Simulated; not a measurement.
Start of a relaxation of (CdTe)7/(AgI)7 zinc blende (110) superlattice on CdTe (AgI held in this type, which need not be the stable form):

```xyz
28
Lattice="4.6798 0.0000 0.0000 0.0000 6.6163 0.0000 0.0000 0.0000 32.8426" Properties=species:S:1:pos:R:3 pbc="T T T"
Cd     0.0000     0.0000     0.0000
Te     2.3399     1.6541     0.0000
Cd     2.3399     3.3081     2.3399
Te     0.0000     4.9622     2.3399
Cd     0.0000     0.0000     4.6798
Te     2.3399     1.6541     4.6798
Cd     2.3399     3.3081     7.0197
Te     0.0000     4.9622     7.0197
Cd     0.0000     0.0000     9.3596
Te     2.3399     1.6541     9.3596
Cd     2.3399     3.3081    11.6995
Te     0.0000     4.9622    11.6995
Cd     0.0000     0.0000    14.0393
Te     2.3399     1.6541    14.0393
Ag     2.3399     3.3081    16.3852
I      0.0000     4.9622    16.3852
Ag     0.0000     0.0000    18.7371
I      2.3399     1.6541    18.7371
Ag     2.3399     3.3081    21.0890
I      0.0000     4.9622    21.0890
Ag     0.0000     0.0000    23.4410
I      2.3399     1.6541    23.4410
Ag     2.3399     3.3081    25.7929
I      0.0000     4.9622    25.7929
Ag     0.0000     0.0000    28.1448
I      2.3399     1.6541    28.1448
Ag     2.3399     3.3081    30.4967
I      0.0000     4.9622    30.4967
```

The numbers are results of PBE (plane waves to 420 eV, PAW), not measurements. Scalar-relativistic, without spin–orbit coupling. Its k-point mesh 5×4×1, Fermi–Dirac width 0.01 eV.

Held fixed: cell quantities a, b, angles; free forces relaxed under 0.02 eV/Å.

Question: What does it relax into, and how much energy is released?

Answer: The energy falls by 0.164 eV, and the end has space group Pmm2, which the start had and the run cannot lower.

```xyz
28
Lattice="4.6798 0.0000 0.0000 0.0000 6.6163 0.0000 0.0000 0.0000 32.8624" Properties=species:S:1:pos:R:3 pbc="T T T"
Cd     0.0000     0.0447     0.1589
Te     2.3399     1.6209    -0.0505
Cd     2.3399     3.1928     2.3222
Te     0.0000     4.8546     2.3498
Cd     0.0000    -0.0946     4.6846
Te     2.3399     1.5613     4.6820
Cd     2.3399     3.2144     7.0239
Te     0.0000     4.8675     7.0239
Cd     0.0000    -0.0946     9.3632
Te     2.3399     1.5613     9.3658
Cd     2.3399     3.1928    11.7256
Te     0.0000     4.8546    11.6979
Cd     0.0000     0.0447    13.8889
Te     2.3399     1.6209    14.0983
Ag     2.3399     3.2806    16.2982
I      0.0000     5.0192    16.4203
Ag     0.0000     0.0975    18.7561
I      2.3399     1.7544    18.7613
Ag     2.3399     3.3938    21.1124
I      0.0000     5.0573    21.1012
Ag     0.0000     0.0805    23.4551
I      2.3399     1.7436    23.4551
Ag     2.3399     3.3938    25.7978
I      0.0000     5.0573    25.8089
Ag     0.0000     0.0975    28.1540
I      2.3399     1.7544    28.1488
Ag     2.3399     3.2806    30.6120
I      0.0000     5.0192    30.4898
```
